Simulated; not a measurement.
We look at the formation energy of AlFe (CsCl type, Pm-3m) from the elements. Reaction: Al (fcc) + Fe (bcc) → AlFe (CsCl type). A negative value means that the right-hand side lies lower. The value is per atom of the solid.

AlFe (CsCl type, Pm-3m), 2 atoms in the cell; spin state with PBE: net moment 0.7 μB a cell, k-point mesh 16×16×16 on the run's own vectors.
```
AlFe
1.0
    2.87559     0.00000     0.00000
    0.00000     2.87559     0.00000
    0.00000     0.00000     2.87559
Al Fe
1 1
Cartesian
  0.00000   0.00000   0.00000
  1.43780   1.43780   1.43780
```

Al (fcc, Fm-3m), 1 atom in the cell, k-point mesh 26×26×26 on the run's own vectors. Conventional cell: a = b = c = 4.041 Å, α = β = γ = 90.00°.

Fe (bcc, Im-3m), 1 atom in the cell; spin state with PBE: net moment 2.2 μB a cell, k-point mesh 30×30×30 on the run's own vectors. Conventional cell: a = b = c = 2.8316 Å, α = β = γ = 90.00°.

Plane-wave PAW calculations with the program, its PAW set soft_1, cutoff 420 eV. The structures are at rest with PBE. Neutral cells; Fermi-Dirac smearing of at most 0.10 eV in the solids, energies taken to zero width. A dispersion term (D3(BJ), or D4 for r2SCAN) was computed beside these levels and is taken off wherever the name lacks it. Space groups of crystals are read within 0.01 Å. Nuclei at rest; no vibrational terms. Spin states are those reached from the starting moments, not proven ground states. Where moments are parallel, another order may lie lower.

**Question.** What value does PBE give?

**Answer.** -0.32 eV/atom, for Al (fcc) + Fe (bcc) → AlFe (CsCl type).
